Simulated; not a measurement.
Start of a relaxation of a hypothetical random (Si,Sn) alloy, Sn5Si3, in a 16-atom cell. The atoms were first put on diamond sites, then relaxed with a machine-learned potential, which has already distorted the diamond network strongly:

```
CELL_PARAMETERS angstrom
     -0.73454     7.03525     7.06664
      5.48965     0.50139     5.78381
      5.56862     5.82598     0.40249
ATOMIC_POSITIONS crystal
  Sn 0.88380 0.06244 0.93858
  Sn 0.91691 0.00275 0.55294
  Sn 0.87971 0.50278 0.93972
  Sn 0.15103 0.54861 0.50928
  Sn 0.44869 0.05556 0.02886
  Si 0.54239 0.98113 0.50947
  Sn 0.42659 0.57449 0.03400
  Si 0.53798 0.50657 0.51452
  Sn 0.11821 0.01103 0.11697
  Sn 0.23722 0.02769 0.59242
  Sn 0.08688 0.53774 0.10350
  Si 0.25868 0.63892 0.68953
  Si 0.57911 0.16645 0.14920
  Si 0.60087 0.13685 0.63401
  Si 0.58496 0.64696 0.15291
  Sn 0.74696 0.60003 0.53409
```

Method: PBE (plane waves to 420 eV, PAW). No spin–orbit coupling. Its k-point mesh 4×4×4, Fermi–Dirac width 0.01 eV.

Held fixed: nothing of the cell; free forces relaxed under 0.03 eV/Å.

### Question
What does it relax into, and how much energy is released?

### Answer
The energy falls by 0.791 eV per 16-atom cell. The end is a disordered structure with space group P1, no longer a diamond network: some Sn atoms that were second neighbours on the diamond sites are now as close as bonded ones.

```
CELL_PARAMETERS angstrom
     -0.68972     6.88150     7.48882
      5.14506     0.39328     6.22507
      5.10707     5.66812     0.44428
ATOMIC_POSITIONS crystal
  Sn 0.89875 0.99608 0.95003
  Sn 0.92622 0.94576 0.57239
  Sn 0.85476 0.52116 0.87724
  Sn 0.20841 0.50427 0.58051
  Sn 0.43354 0.07066 0.01806
  Si 0.54826 0.98389 0.48241
  Sn 0.37052 0.58036 0.08461
  Si 0.55806 0.48702 0.50453
  Sn 0.09525 0.09231 0.07834
  Sn 0.21949 0.09050 0.57687
  Sn 0.07869 0.49958 0.13643
  Si 0.30410 0.66875 0.72965
  Si 0.57243 0.18156 0.12619
  Si 0.60567 0.13296 0.61525
  Si 0.56013 0.66284 0.14749
  Sn 0.76573 0.58228 0.51999
```
